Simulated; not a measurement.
The reference is CdSe in the zinc blende structure (space group F-43m, No. 216; a = 6.1964 Å). Axes: x, y, z lie along the cube axes.

(Cell as relaxed with PBE.)

Levels (PAW, earlier PAW set): PBE (420 eV, without spin-orbit coupling); r2SCAN (500 eV, without spin-orbit coupling).

Each level relaxes its own structure.

```
base                      PBE    r2SCAN
-------------------  --------  --------
volume per atom      29.74 Å³  28.84 Å³
lattice parameter a   6.196 Å   6.133 Å
band gap              0.49 eV   1.03 eV
```

The change: tensor shear ε_xz = +1.27 % (engineering shear γ = 0.0254), atoms relaxed at fixed cell.

| quantity | PBE | r2SCAN |
|---|---|---|
| electron mass (principal values) | 0.050, 0.053, 0.054 mₑ (at Γ) | [?] |
| stress (xx, yy, zz, yz, xz, xy; compression positive) | (-0.01, -0.01, -0.01, 0.00, -0.55, 0.00) GPa | [?] |
| shortest interatomic distance | 2.679 Å | [?] |

Problem. Given the PBE results, estimate those of r2SCAN.

Solution. 
- electron mass (principal values), r2SCAN: 0.093 mₑ (at Γ)
- stress (xx, yy, zz, yz, xz, xy; compression positive), r2SCAN: (0.00, -0.01, 0.00, 0.00, -0.57, 0.00) GPa
- shortest interatomic distance, r2SCAN: 2.653 Å

PBE's shortest interatomic distance lies 0.026 Å above r2SCAN's (1.0 %). Neither level is exact; r2SCAN is the comparison here, not a measurement.

The cells carry an imposed strain or load. Effective masses come from finite differences of ±0.01 Å⁻¹. One number stands for values within 4 % of each other. No phonon test of stability was made.
